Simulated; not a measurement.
Short convergence ladders for Li (Im-3m, 1 atom in the cell)

```yaml
crystal:
  lattice:
    - [-1.75023, 1.75023, 1.75023]
    - [1.75023, -1.75023, 1.75023]
    - [1.75023, 1.75023, -1.75023]
  atoms:
    - { symbol: Li, position: [0.00000, 0.00000, 0.00000] }
```

Base method: PBEsol, default PAW files made with PBE (plane waves).

Base settings: basis.ecutwfc = 420 eV; kpoints.mp_grid.grid = 13 13 13; hamiltonian.xc = pbesol; hamiltonian.pseudopotentials = {kind: paw} (the program's default PAW files); scf.occupations.method = gaussian; scf.occupations.width = 0.1 eV.

The count of work is k-points × plane waves × bands × iterations; it is no time. Core times come from one kind of shared machine, to one figure; runs under 30 s give none.

**The q mesh of the phonons**

In this ladder: kpoints.mp_grid.grid = 12 12 12; phonons.method = dfpt.

Only quantities that move along the ladder and can be compared are tabulated.

Thermal sums run over frequencies interpolated from this q mesh.

```tsv
phonons.qmesh	zero-point energy (meV/atom)	vibrational free energy at 300 K (meV/atom)
2 2 2	35.37	-12.89
3 3 3	36.50	-7.78
4 4 4	37.28	-7.09
6 6 6	37.40	-6.74
```

Coarsest phonons.qmesh that holds the vibrational free energy at 300 K within 2 meV/atom of the last step, with all finer ones: 3 3 3; the step before is off by 6.1 meV/atom.

Coarsest phonons.qmesh that holds the zero-point energy within 0.5 meV/atom of the last step, with all finer ones: 4 4 4; the step before is off by 0.90 meV/atom.

**The size of a vacancy's supercell**

On Li (Im-3m, 2 atoms in the cell), and larger cells.

Steps: 2 x 1 x 1 supercell, one Li atom taken out, nothing relaxed; 2 x 2 x 1 supercell, one Li atom taken out, nothing relaxed; and so on, with the mesh thinned in proportion.

Only quantities that move along the ladder and can be compared are tabulated.

| atoms | unrelaxed vacancy energy (eV) | count of work / last | core time / last (rough) |
|---|---|---|---|
| 2 | 0.495 | 0.056 | – |
| 4 | 0.581 | 0.090 | – |
| 8 | 0.632 | 0.039 | – |
| 12 | 0.663 | 0.32 | 0.2 |
| 18 | 0.648 | 0.53 | 0.3 |
| 27 | 0.636 | 0.22 | 0.2 |
| 64 | 0.677 | 1.0 | 1 |

Smallest size that holds the unrelaxed vacancy energy within 0.05 eV: not settled: the last two steps still differ by 0.041 eV, over half the tolerance, so the ladder does not show it.

On the base run: the starting cell has typed, rounded lattice constants, without a prior relaxation at this level. Its lattice was rescaled by up to half a per cent.

Keys are those of the program.
